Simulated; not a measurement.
A bare Re wire along [0001], 13 atoms a period, relaxed period 4.257 Å, atoms relaxed at each strain.

| strain | energy (meV a period) | axial force (nN) |
|---|---|---|
| -0.015 | +51.1 | -2.61 |
| +0.015 | +49.6 | +2.45 |

These are PBE (plane waves to 420 eV, PAW) values and carry that method's errors. Mesh 1×1×14. No spin polarisation, so a magnetic state wasn't tested. It repeats along c; a and b span vacuum. An idealised model, cut from the bulk lattice. Only distortions within the start's symmetry and period were free. Values not marked SOC lack spin–orbit coupling. Buckling under compression is shut out by symmetry and the short period. Energies are free energies at a Fermi–Dirac width of 0.05 eV, from the unstrained cell.

Largest distance between nuclei across the axis 5.5 Å.

Question: Work out the axial stiffness dF/dε in two ways, and what it means for a modulus.

Answer: From the forces: (+2.45 − (-2.61))/0.030 = 169 nN. From the energies: (E₊ + E₋)/(ε² c) = 0.1007 eV/(0.015² × 4.257 Å) = 105.1 eV/Å = 168 nN. The two agree to within 1 %. A modulus needs an area, which is a convention at this size: a disc as wide as the nuclei (5.5 Å) gives 711 GPa, one 2.5 Å wider 336 GPa.
